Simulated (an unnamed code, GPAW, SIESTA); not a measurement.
## One structure in several programs: GaCo (P1, 2 atoms in the cell)

Self-consistent single point.

```xyz
2
Lattice="2.8472 0.0000 0.0000 0.0000 2.8472 0.0000 0.0000 0.0000 2.8472" Properties=species:S:1:pos:R:3 pbc="T T T"
Ga     1.4245     1.4197     1.4370
Co    -0.0009     0.0039    -0.0134
```
Moments meant for the start (each program seeds them in its own way; μB, in the order of the atoms Ga Co): 0.0 3.0.

Shared settings, as the unnamed code writes them: kpoints.mp_grid.grid = 7 7 7; scf.occupations.method = fermi_dirac; scf.occupations.width = 0.0073 Ry. Potentials and cutoffs stand in the table.

| code | model | pressure (GPa) | largest force (eV/Å) | cutoff |
|---|---|---|---|---|
| unnamed code | PBEsol, PAW files made with PBE | -1.32 | 0.189 | default |
| SIESTA | GGA PBEsol, numerical atomic orbitals DZP, PseudoDojo PBEsol standard norm-conserving potentials (rewritten from UPF to PSML) | -0.96 | 0.219 | grid 400 Ry |
| GPAW | PBEsol, GPAW PAW datasets PBEsol (made by gpaw-setup) | 1.52 | 0.200 | 850 eV |

The starting moments vanished in all three programs: each run ended non-magnetic.

The spread over the programs that give each value: pressure within 2.84 GPa; largest force within 0.030 eV/Å.

The potentials differ in their frozen cores: GPAW's datasets treat 12 electrons per cell as valence, with the Ga 3d shell in the core, while the unnamed code and SIESTA treat 30. This can shift the pressure, so the spread isn't one between equal models.

SIESTA uses small atom-centred bases, whose incompleteness enters pressures, forces and empty levels differently from a plane-wave cutoff. The unnamed code's pressure is given at a fixed set of plane waves, as the other plane-wave codes print theirs; with its correction for the finite basis it is -1.21 GPa.

The starting cell comes from a database of computed structures (which also holds hypothetical and non-ambient phases and stackings), without a prior relaxation at this level. Its atoms were displaced at random from the sites of space group no. 221.

Left out of this page: Elk (not drawn, or without a comparable value).

Keys are those of the unnamed code.
